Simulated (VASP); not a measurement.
# PbSe: band gap against strain

PbSe (rock salt, Fm-3m, 29.429 Å³/atom and stress up to 0.09 GPa in the relaxed cell, cube axes along x, y and z) under an equal strain ε along x and y, with z held. r2SCAN in VASP (plane waves, PAW), 480 eV, 10×10×10 Γ-centred mesh, Gaussian smearing 0.05 eV; ions are relaxed, or left where forces stay under 0.02 eV/Å, within the symmetry of each cell. Gaps are the smallest on the run's k-mesh, which can miss an edge that lies off it, without spin-orbit coupling; in all rows the valence edge lies at about 0.9 Å⁻¹ from Γ and the conduction edge at about 0.9 Å⁻¹ from Γ.

Here s stands for strain and Eg for gap.

```csv
strain (%),gap (eV)
-3.00,?
-1.50,0.56
-1.00,0.60
-0.50,0.63
0.00,0.67
```

Fit Eg of the 4 rows that show it with a straight line. Means: s -0.75000, Eg 0.615. About the means, the sum of products is 0.090000 and the sum of squares of s is 1.2500; the slope is their ratio. Least squares gives Eg = 0.669 + 0.0720·s. Residuals (row less fit): -0.001, 0.003, -0.003, 0.001; standard error 0.003 (degrees of freedom: 2). Over these rows the gap moves by 7.2 ± 0.3 eV per unit strain.

### Question
Estimate the missing Eg (s = -3.00); what did the run itself give?

### Answer
Eg = 0.669 + 0.0720 × (-3.0) = 0.453 eV. The calculation gives 0.42 eV, 0.033 eV below the prediction (13.2 % of the range of Eg in the table). The row lies outside the fitted rows, so this is an extrapolation. The scatter of the fitted rows lies at the last printed digit.

With Pb, Bi, Tl or Hg spin-orbit coupling changes such a gap by tenths of an eV. Spin-orbit coupling is left out, which can shift this property for PbSe. Rows are the converged runs of the series near zero and its far end; series whose fitted rows scatter by over a few per cent of the range, as at a crossing or softening among them, aren't shown in this form, nor equations of state whose B0' disagrees with the runs' pressures. Most that stay on the fit to the last digits aren't either.
